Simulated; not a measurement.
CsCl-type FeAl, treated with LDA (plane waves, PAW).

Settings: plane-wave cutoff 520 eV, 16×16×16 k mesh, Fermi–Dirac smearing 0.1 eV, perturbation theory, force constants from a 4×4×4 q mesh, no spin polarisation, scalar-relativistic PAW data made under PBE.

Quasi-harmonic isothermal bulk modulus against temperature at zero pressure (zero-point motion included); the last value is withheld.

```json
[
 {"T (K)": "300", "isothermal bulk modulus (GPa)": "199.0"},
 {"T (K)": "400", "isothermal bulk modulus (GPa)": "196.2"},
 {"T (K)": "500", "isothermal bulk modulus (GPa)": "193.2"},
 {"T (K)": "600", "isothermal bulk modulus (GPa)": "190.2"},
 {"T (K)": "700", "isothermal bulk modulus (GPa)": "187.1"},
 {"T (K)": "800", "isothermal bulk modulus (GPa)": "?"}
]
```

Task: Fit a straight line to the rows shown and predict the value at 800 K.

Result: Means: 500 K and 193.14 GPa. Σ(T − T̄)(y − ȳ) = -2980.0 and Σ(T − T̄)² = 100000, so the slope is -0.0298 GPa/K. At 800 K: 193.14 + (-0.0298) × 300 = 184.2 GPa. The run gives 184.0 GPa.

Anharmonicity beyond the change of volume is left out.

The program is a quantum-chemistry and plane-wave code.
